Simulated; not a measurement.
Nb2O5 (C2/m, No. 12, 7 atoms in the cell; start mp-1595) was calculated with r²SCAN-D4 (plane waves, PAW).

Settings: plane-wave cutoff 500 eV, 10×10×10 k mesh, gaussian smearing 0.02 eV, no spin polarisation, scalar-relativistic PAW data made under PBE.

Cell (relaxed at this level):

```cif
data_Nb2O5
_chemical_formula_sum 'Nb2 O5'
_space_group_name_H-M_alt 'P 1'
_space_group_IT_number 1
_cell_length_a 6.71921
_cell_length_b 6.71921
_cell_length_c 3.97071
_cell_angle_alpha 90.668
_cell_angle_beta 90.668
_cell_angle_gamma 33.002
loop_
_space_group_symop_operation_xyz
  'x, y, z'
loop_
_atom_site_label
_atom_site_type_symbol
_atom_site_fract_x
_atom_site_fract_y
_atom_site_fract_z
_atom_site_occupancy
Nb1 Nb 0.85372 0.85372 0.93422 1
Nb2 Nb 0.14628 0.14628 0.06578 1
O1 O 0.85126 0.85126 0.48705 1
O2 O 0.14874 0.14874 0.51295 1
O3 O 0.00000 0.00000 0.00000 1
O4 O 0.68479 0.68479 0.00401 1
O5 O 0.31521 0.31521 0.99599 1
```

### Question
Estimate the band gap that the calculation returns.

### Answer

band gap: 2.72 eV (on the SCF k mesh)

Note: the relaxation could not lower the start's symmetry, so the cell can be a saddle point above a distorted one.

Spin–orbit coupling is not included.

Computed values are for the static lattice.

A start named mp-… is a Materials Project structure, which need not be a measured phase.
